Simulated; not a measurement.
CsPbCl3: response to strain

The reference is CsPbCl$_{3}$ in the cubic perovskite structure (space group Pm-3m, No. 221).

```
CsPbCl3
1.0
    5.52086     0.00000     0.00000
    0.00000     5.52086     0.00000
    0.00000     0.00000     5.52086
Cs Pb Cl
1 1 3
Direct
  0.00000   0.00000   0.00000
  0.50000   0.50000   0.50000
  0.50000   0.00000   0.50000
  0.00000   0.50000   0.50000
  0.50000   0.50000   0.00000
```

Cartesian axes are those of the cell as printed.

Strains are applied to the cell and any free atomic positions relax; under biaxial strain the out-of-plane vector relaxes too.

The values are results of Kohn–Sham DFT with the LDA functional, run with PAW and 420 eV plane waves, scalar-relativistic without spin-orbit coupling, not measurements.

Notes on the quantities. energy relative to the base: free energy F.

| biaxial strain, plane normal [001], relaxed out of plane (%) | energy relative to the base (meV/atom) |
|---|---|
| -3 | 16.4 |
| -2.4 | ? |
| -1.8 | 5.7 |
| -1.2 | 2.5 |
| -0.6 | 0.6 |
| 0 | 0.0 |

Question: Fit ΔE = Aε² + Bε³ (ε in %) to the rows shown and predict the withheld row.

Answer: Least squares on the printed values gives A = 1.67 and B = -0.051 meV/atom (largest residual 0.0 meV/atom); this predicts 10.3 meV/atom, and the run gives 10.3 meV/atom, in agreement.

Stability against distortions was not tested. Many cubic perovskites are stable only at high temperature; tilts and polar distortions were not tested. This is not the structure that CsPbCl3 has at room temperature and ambient pressure.
